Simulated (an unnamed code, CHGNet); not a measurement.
**ZnS (wurtzite-15R polytype, R3m, No. 160, 10 atoms in the primitive cell; start COD 9013410; the formula has other measured phases): lattice parameter c by level of theory**

c is that of the conventional hexagonal cell, which holds three primitive cells. No measured value is used here.

| level (code) | value (Å) |
|---|---|
| CHGNet 0.3.0 | 47.401 |
| CHGNet-r²SCAN | 46.787 |
| LDA (unnamed code) | 46.028 |
| PBE (unnamed code) | 47.260 |
| PBEsol (unnamed code) | 46.527 |
| PBE-D3(BJ) (unnamed code) | 46.722 |
| r²SCAN (unnamed code) | 46.817 |
| r²SCAN+rVV10 (unnamed code) | 46.656 |
| HSE06 (unnamed code) | 47.058 |

CHGNet 0.3.0, CHGNet-r²SCAN, PBE, PBE-D3(BJ), HSE06: the relaxation could not lower the start's symmetry, so the cell can be a saddle point above a distorted one. Cutoffs and k meshes differ between the levels. The unnamed code's density-functional and Hartree–Fock values are scalar-relativistic unless marked +SOC, with PAW data made under PBE.

Machine-learned potentials (CHGNet 0.3.0, CHGNet-r²SCAN) are trained on DFT data: a solid inside that data is no test of them.

The unnamed code is a quantum-chemistry and plane-wave program.
